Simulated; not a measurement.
**A series of runs on Cu2SnS3 (Imm2, 6 atoms in the cell)**

Cu2SnS3 is modelled in the orthorhombic space group Imm2 (No. 44), Pearson symbol oI12. Cell: a = 3.873 Å, b = 11.490 Å, c = 5.380 Å, α = 90.00°, β = 90.00°, γ = 90.00°. Cu on 4d sees 4 S at 2.289–2.325 Å (tetrahedral). Sn on 2b is surrounded by 4 S at 2.411–2.512 Å (tetrahedral). S1 on 4d has 3 Cu at 2.289–2.291 Å and 1 Sn at 2.411 Å (tetrahedral). S2 on 2a sees 2 Cu at 2.325 Å and 2 Sn at 2.512 Å (tetrahedral). (Neighbours: up to the widest gap in distance over summed covalent radii, below 1.35, at either atom; cation-cation and far metal-metal contacts left out.)
(The calculation used a cell of 6 atoms; values per cell refer to that cell.)

Base run A: the program with LDA (PW92), default PAW files made with PBE, self-consistent single point.

Its settings: kpoints.mp_grid.grid = 5 5 5; hamiltonian.xc = lda; hamiltonian.pseudopotentials = {kind: paw} (the program's default PAW files); scf.occupations.method = fermi_dirac; scf.occupations.width = 0.05 eV.

The starting cell comes from a database of computed structures (which also holds hypothetical and non-ambient phases and stackings), without a prior relaxation at this level. Spin polarisation is off. In the base run, with a pressure of about -4 GPa the cell is away from its equilibrium volume at this level. The program's pressure includes its estimate of the finite-basis (Pulay) stress. The run gives no clean gap (levels at the Fermi energy touch, overlap or are partly filled at this smearing), which alone does not show that the compound is a metal.

Total energies depend on the potentials, the functional and any Hubbard or dispersion term, so they are compared only between runs that share all of them.

Run A gave: pressure (GPa) -3.72; largest force (eV/Å) 0.301.

Runs:
- B: magnetization.noncollinear: default → true; magnetization.spin_orbit: default → true [LDA (PW92) with spin-orbit coupling]
- C: hamiltonian.pseudopotentials: {kind: paw} (the program's default PAW files) → {kind: paw_fr}; magnetization.noncollinear: default → true; magnetization.spin_orbit: default → false
- D: hamiltonian.xc: lda → pbesol; magnetization.noncollinear: default → true; magnetization.spin_orbit: default → true [PBEsol with spin-orbit coupling]

Problem. What does run D change against A?

Solution. The pressure goes from -3.72 to -1.35 GPa and the largest force goes from 0.301 to 0.268 eV/Å.

| run | pressure (GPa) | largest force (eV/Å) |
|---|---|---|
| A | -3.72 | 0.301 |
| B | -3.75 | 0.296 |
| C | -3.72 | 0.301 |
| D | -1.35 | 0.268 |

Keys are those of the program.
